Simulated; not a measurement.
Base system: PtSe2 in the CdI2 type structure (space group P-3m1, No. 164; a = 3.739 Å, c = 4.635 Å; layered; relaxed with 0.1 eV smearing).

Level of theory: PBEsol-D3(BJ), no SOC.

Base values:

| Item | Result |
|---|---|
| Pressure | 0.0 GPa |
| Band gap | zero |

The change: every lattice vector is shortened by 2.50 %, atoms relaxed at fixed cell.

**Question.** How does this affect the pressure, energy relative to the base, largest internal atomic displacement and band gap?

**Answer.** The pressure (mean of the normal stresses, compression positive) goes from zero to 9.4 GPa; the energy grows by 37 meV/atom; the largest internal atomic displacement comes out as 0.054 Å; the band gap remains zero.

The cells carry an imposed strain or load. Stability against distortions was not tested. All final runs are without spin polarisation.
